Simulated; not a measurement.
A run: NbN with a change (pressure −1 GPa); r2SCAN, scalar-relativistic without spin-orbit coupling.

Input:

Input:
```yaml
crystal:
  lattice:
    - [0, 2.2056120685, 2.2056120685]
    - [2.2056120685, 0, 2.2056120685]
    - [2.2056120685, 2.2056120685, 0]
  atoms:
    - { symbol: N, position: [0, 0, 0] }
    - { symbol: Nb, position: [0.5, 0.5, 0.5] }
basis: { ecutwfc: 500, ecutrho_ratio: 4, xc_grid: 4, fft_grid_basis: typed }
kpoints: { mp_grid: { grid: [18, 18, 18] } }
hamiltonian:
  xc: r2scan
  dispersion: none
  pseudopotentials: { kind: paw }
scf: { occupations: { method: fermi_dirac, width: 0.05 } }
relax: { f_tol: 0.01, max_steps: 60, cell: { stress_tol: 0.02, p_target: -1.0 } }
output: { forces: true, stress: true }
checkpoint: { write: state.ck, write_every: 1000 }
```

Output (explanatory and most iteration lines left out):

```
Relaxation: its limit of steps is 60 (relax.max_steps)
Pseudopotential: N, paw, valence charge 5
Pseudopotential: Nb, paw, valence charge 13
Crystal: 2 atoms, lattice volume = 21.459 Å³
Basis set: ecut = 500 eV, 537 PW (Γ), exchange–correlation on 96×96×96 points (64 copies of the dense FFT grid, shifted against one another)
Bands: 13, of which v1, the nominal top of the filled ones, is band 9 counted from 1 (8 counted from 0)
Symmetry: 48 space group operations
Space group: Fm-3m (ITA 225), of the structure as read, at distance tolerance 2.8e-5 Å
k-points: 195 of 5832
Functional: x = r2scan, c = r2scan; τ floored in thin density (d = 2e-4 eV/Å³)
SCF iter   1: F=—  HF=-4950.636063 eV  |F-HF|=—  |Δ(HF+E_count)|=         —  Δρ=1.38e-2  dr2=4.35e-2  dr2_τ=1.36e-1  ethr=1.77e-3  ⟨swp⟩=5.3  Hψ=31573  notcnv=0  defer=13
SCF iter   2: F=—  HF=-4950.659448 eV  |F-HF|=—  |Δ(HF+E_count)|=   2.34e-2  Δρ=6.83e-3  dr2=6.06e-3  dr2_τ=1.04e-3  ethr=2.42e-4  ⟨swp⟩=2.0  Hψ=6924  notcnv=0  defer=486
SCF 1 converged in 6 iterations: F = -4950.659671 eV  dr2 = 4.28e-8
relax step   1: F+E_penalty+E_count = -4950.65967069 eV  Δ(F+E_penalty+E_count) = +0.000e0 eV  max|allowed force component| = 2.100e-29 eV/Å  Δτ_max = 0.0000 Å  P = +0.006 GPa  Ω = 21.459 Å³  (6 SCF iters, dr2 threshold 1.00e-7 eV, accepted)
[... steps on the carried basis left out ...]
relax step   4: F+E_penalty+E_count = -4950.65946383 eV  Δ(F+E_penalty+E_count) = -5.124e-5 eV  max|allowed force component| = 5.759e-29 eV/Å  Δτ_max = 0.0000 Å  P = -1.002 GPa  Ω = 21.527 Å³  stress off target by 1.61e-3 GPa  SCF on the basis re-selected at this cell (its energy is not comparable with the rows above)  (5 SCF iters)
SCF converged after 5 iterations
Free energy (F): -4950.659464 eV
Internal energy: -4950.651868 eV  (E = F + TS)
E sigma→0 (E₀):  -4950.655666 eV
Entropy (-TS):   -0.007596 eV (-3.798 meV/atom)
Fermi energy:    20.396436 eV
--- Forces (eV/Å), atoms counted from 1 ---
  atom   1  N     -0.00000000     0.00000000     0.00000000
  atom   2  Nb     0.00000000    -0.00000000    -0.00000000
--- Stress (GPa, compression-positive) ---
       -1.001607      -0.000000      -0.000000
       -0.000000      -1.001607       0.000000
       -0.000000       0.000000      -1.001607
  P = ⅓ Tr σ = -1.0016 GPa (-10.016 kbar)
--- Relaxed structure (3 steps of the walk, 3 accepted, 1 SCFs on fresh bases) ---
  cell:  # Å, volume = 21.5269 Å³
    - [2.038148813158236e-34, 2.2079231215437147, 2.2079231215437147]
    - [2.2079231215437147, 3.5667604230269123e-34, 2.2079231215437147]
    - [2.2079231215437147, 2.2079231215437147, 7.643058049343384e-34]
  atoms:
    - { symbol: N, position: [9.380026918678068e-37, -7.674567478936467e-37, -1.2790945798227447e-36] }
    - { symbol: Nb, position: [0.49999999999999994, 0.49999999999999994, 0.49999999999999994] }
```

Load acts through the strain it causes; cell and atoms are relaxed under it. Stability against distortions was not tested. All final runs are without spin polarisation. The cell was made from NbN in the rock salt structure (space group Fm-3m, No. 225) by this change: pressure −1 GPa.
